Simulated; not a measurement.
The parent structure is Li$_{2}$Se in the anti-fluorite structure (space group Fm-3m, No. 225; a = 6.006 Å). Axes: x, y, z lie along the cube axes.

Calculations: PBE/PAW, without spin-orbit coupling.

Strains are applied to the cell and any free atomic positions relax; under biaxial strain the out-of-plane vector relaxes too.

One change was made to it. Results:

```tsv
quantity	base	after
smallest direct gap	3.38 eV	3.12 eV
electron mass	0.63 mₑ along k, 0.32 mₑ across (at X)	0.64 mₑ along k, 0.32 mₑ across (at X)
valence-band top at Γ (three highest levels, from the VBM)	0.00, 0.00, 0.00 eV	0.00, -0.11, -0.11 eV
```

**Question.** Name the change that was made.
A) biaxial strain −0.42 %, plane normal [111], relaxed out of plane
B) biaxial strain +0.42 %, plane normal [111], relaxed out of plane
C) biaxial strain +2.50 %, plane normal [111], relaxed out of plane
D) biaxial strain −0.83 %, plane normal [111], relaxed out of plane

**Answer.** C, biaxial strain +2.50 %, plane normal [111], relaxed out of plane. For comparison, the electron mass in the other runs: biaxial strain +0.42 %, plane normal [111], relaxed out of plane gives 0.63 mₑ along k, 0.32 mₑ across (at X); biaxial strain −0.83 %, plane normal [111], relaxed out of plane gives 0.62 mₑ along k, 0.31 mₑ across (at X); biaxial strain −0.42 %, plane normal [111], relaxed out of plane gives 0.63 mₑ along k, 0.31 mₑ across (at X).

Effective masses come from finite differences of ±0.01 Å⁻¹. Along k means along the line from Γ to the band edge. No phonon test of stability was made.
